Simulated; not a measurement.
Spacing of the highest filled and lowest empty level at the zone centre in eight small model glasses of hand-chosen composition and density, fast-quenched (anions pushed apart in CHGNet runs), each at its PBE geometry, by PBE and by r2SCAN (plane waves, PAW). The cells are the first eight to finish that balance their formal charges, show no moments and no lower geometry on charging where those were tested, and have a gap at both levels; defect levels can set the spacings.

| cell | quench by | pressure (GPa) | levels at the gap | PBE (eV) | experiment, tabulated (eV) |
|---|---|---|---|---|---|
| Al28O45Sb2 | CHGNet | -2.7 | localised at the filled edge | 2.80 | - |
| Al28O44Ge | CHGNet | -1.7 | localised at the filled edge | 3.02 | - |
| In24O38Hf | CHGNet | -0.6 | localised at the filled edge | 0.64 | - |
| Si24O51W | CHGNet | 0.0 | localised at both edges | 2.33 | - |
| Ti20O42Sn | CHGNet | 0.0 | localised at the filled edge | 2.39 | - |
| Si36O75H6 | CHGNet | 2.3 | localised at the filled edge | 5.38 | - |
| In42O63 | CHGNet | -2.9 | localised at the filled edge | 0.29 | - |
| Hf18O38Si | CHGNet | -0.9 | localised at the filled edge | 3.73 | - |

What does r2SCAN give, and how does it move these values against PBE?

Al28O45Sb2 3.19, Al28O44Ge 3.64, In24O38Hf 1.07, Si24O51W 2.63, Ti20O42Sn 2.74, Si36O75H6 6.07, In42O63 0.73, Hf18O38Si 4.20 eV. It raises them by +0.30 to +0.69 eV, +0.46 eV on average. A straight line through the eight gives r2SCAN = 1.05 × PBE +0.34 eV, with a scatter of 0.10 eV.
